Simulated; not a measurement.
Start from BAs in the zinc blende structure (space group F-43m, No. 216; a = 4.8093 Å). Axes: x, y, z lie along the cube axes.

Method: PBE, no spin-orbit coupling.

Before the change:

| Item | Result |
|---|---|
| Band gap | 1.21 eV |

The change: tensile biaxial strain of 0.42 % in the plane normal to [111], as in epitaxy on a mismatched substrate; the out-of-plane cell vector and the atoms relax.

Question: How does this affect the out-of-plane strain?

Answer: The out-of-plane strain is -0.09 %.

Question: Estimate the effect on the band gap.

Answer: The band gap decreases by 0.02 eV, from 1.21 eV to 1.19 eV.

Question: What happens to the hole mass?

Answer: The hole mass comes out as 0.11 mₑ out of plane, 0.56 mₑ in plane (at Γ).

Masses are band curvatures over ±0.01 Å⁻¹ around the edge. Whether these cells are dynamically stable was not tested.
